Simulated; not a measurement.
# What Si on a Co site (antisite), symmetric start does to CoSi2

The parent structure is a 24-atom supercell of CoSi₂ (space group Fm-3m, No. 225; a = 5.3603 Å; non-magnetic) at its relaxed geometry.

Now apply this change: one Co atom is replaced by Si, atoms relaxed at fixed cell.

Calculations: PBE, PAW, 420 eV (scalar-relativistic without spin-orbit coupling), earlier PAW set. Settings: 6×6×6 k-points, 0.05 eV Fermi–Dirac smearing.

```tsv
quantity	base	changed	shift
pressure	0.0 GPa	4.9 GPa	+4.9 GPa
total moment of the cell	–	0.0 μB	–
energy gained by relaxation	–	1.13 eV	–
mean distance from the defect site to its nearest host atoms	2.32 Å	2.46 Å	+0.14 Å
```

The magnetic state is the one reached from the starting moments; the real material's order can differ, and small cells can't hold many antiferromagnetic ones. In so small a cell the defect repeats every few ångströms: this is an ordered compound, not a dilute defect. The defect started on the symmetric site and kept its symmetry, so it may sit on a saddle. Seeded moments were not kept for Si on a Co site (antisite) and the base. Spin-polarised in the final run: Si on a Co site (antisite); the other runs are not. The defect cell is spin-polarised and ends with 0.0 μB.
